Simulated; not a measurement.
## (GaSb)1/(InP)17 zinc blende (111) superlattice on InP

A (111) superlattice of 1 double layers of GaSb and 17 of InP (both in the zinc blende type), in-plane lattice that of InP; the cell holds Ga1Sb1In17P17.

These are PBE (plane waves to 420 eV, PAW) values and carry that method's errors. Spin–orbit coupling is left out; with elements this heavy it can move edges by tenths of an eV. Its k-point mesh 9×9×1, Fermi–Dirac width 0.01 eV.

- period: 62.26 Å
- in-plane lattice vector: 4.214 Å
- strain of bulk GaSb held on this lattice, in plane and along the normal: -4.09 %, then +1.91 %
- PBE gap of the superlattice over the mesh and listed points off it: under 0.05 eV, a closing that PBE's small gaps can cause

```yaml
crystal:
  lattice:
    - [4.21436, 0.00000, 0.00000]
    - [-2.10718, 3.64974, 0.00000]
    - [0.00000, 0.00000, 62.26161]
  atoms:
    - { symbol: Ga, position: [0.00000, 0.00000, 0.99654] }
    - { symbol: Sb, position: [0.00000, 0.00000, 0.03964] }
    - { symbol: In, position: [0.33333, 0.66667, 0.06000] }
    - { symbol: P, position: [0.33333, 0.66667, 0.10103] }
    - { symbol: In, position: [0.66667, 0.33333, 0.11495] }
    - { symbol: P, position: [0.66667, 0.33333, 0.15634] }
    - { symbol: In, position: [0.00000, 0.00000, 0.17024] }
    - { symbol: P, position: [0.00000, 0.00000, 0.21162] }
    - { symbol: In, position: [0.33333, 0.66667, 0.22548] }
    - { symbol: P, position: [0.33333, 0.66667, 0.26687] }
    - { symbol: In, position: [0.66667, 0.33333, 0.28073] }
    - { symbol: P, position: [0.66667, 0.33333, 0.32213] }
    - { symbol: In, position: [0.00000, 0.00000, 0.33599] }
    - { symbol: P, position: [0.00000, 0.00000, 0.37740] }
    - { symbol: In, position: [0.33333, 0.66667, 0.39125] }
    - { symbol: P, position: [0.33333, 0.66667, 0.43267] }
    - { symbol: In, position: [0.66667, 0.33333, 0.44651] }
    - { symbol: P, position: [0.66667, 0.33333, 0.48794] }
    - { symbol: In, position: [0.00000, 0.00000, 0.50178] }
    - { symbol: P, position: [0.00000, 0.00000, 0.54322] }
    - { symbol: In, position: [0.33333, 0.66667, 0.55705] }
    - { symbol: P, position: [0.33333, 0.66667, 0.59850] }
    - { symbol: In, position: [0.66667, 0.33333, 0.61232] }
    - { symbol: P, position: [0.66667, 0.33333, 0.65378] }
    - { symbol: In, position: [0.00000, 0.00000, 0.66759] }
    - { symbol: P, position: [0.00000, 0.00000, 0.70906] }
    - { symbol: In, position: [0.33333, 0.66667, 0.72286] }
    - { symbol: P, position: [0.33333, 0.66667, 0.76434] }
    - { symbol: In, position: [0.66667, 0.33333, 0.77813] }
    - { symbol: P, position: [0.66667, 0.33333, 0.81962] }
    - { symbol: In, position: [0.00000, 0.00000, 0.83340] }
    - { symbol: P, position: [0.00000, 0.00000, 0.87489] }
    - { symbol: In, position: [0.33333, 0.66667, 0.88866] }
    - { symbol: P, position: [0.33333, 0.66667, 0.93015] }
    - { symbol: In, position: [0.66667, 0.33333, 0.94396] }
    - { symbol: P, position: [0.66667, 0.33333, 0.98567] }
```
